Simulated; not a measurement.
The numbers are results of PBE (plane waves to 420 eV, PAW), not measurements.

Host crystal: rock-salt TiN, a metal or without a clear band gap (PBE).

Electrostatic potential energy of an electron, averaged over planes parallel to the surface, in eV from the Fermi level, for C on the 1x1 (100) surface of rock-salt TiN (cut with top plane N + Ti), one in a 3x3 cell, started at the site 'top N':

```
z (Å)  V (eV)
-----  ------
5.10     2.84
5.38     2.84
5.67     2.84
5.95     2.84
6.23     2.83
6.52     2.83
6.80     2.81
7.08     2.79
7.37     2.74
7.65     2.63
7.93     2.39
8.22     1.87
8.50     0.73
8.78    -2.05
9.07    -9.01
9.35   -16.25
9.63   -18.34
9.92   -14.57
10.20   -8.57
10.48   -4.25
10.77   -3.17
11.05   -7.20
11.33  -14.48
11.62  -19.02
11.90  -17.32
12.18  -10.99
12.47   -5.13
12.75   -2.91
13.03   -5.17
13.32  -10.92
13.60  -17.20
13.88  -18.97
14.17  -14.51
14.45   -7.14
14.73   -2.97
15.02   -3.84
15.30   -8.43
15.58  -14.79
15.87  -18.53
16.15  -16.36
16.43   -9.45
16.72   -3.07
17.00   -0.35
17.28    1.17
17.57    2.35
17.85    3.02
18.13    3.31
18.42    3.43
18.70    3.49
18.98    3.51
19.27    3.53
19.55    3.53
19.83    3.53
20.12    3.53
20.40    3.54
20.68    3.54
20.97    3.54
21.25    3.54
21.53    3.54
```

Set-up: 73 atoms, 6.5 Å thick at the start under the adsorbate (thin: gaps and levels are the slab's own); mesh 4x4x1; 0.1 eV smearing; dipole correction on; 36 atoms held, the rest relaxed; start symmetry kept, larger cells not searched; spin-polarised, no spin-orbit, no U, no dispersion correction. The starting moment vanished. At the end it is bonded to N + 4 Ti. In PBE it is, or lies within 0.03 eV of, the lowest of the starts that converged.

Problem. The surface cell has an area of 81.16 Å². What dipole along the normal does the step between the two vacuum levels imply?

Solution. the top vacuum level lies 0.70 eV above the bottom one; p = −ε₀ A ΔV (ε₀ = 0.005526 e/(V·Å)) gives -0.31 e·Å a cell.
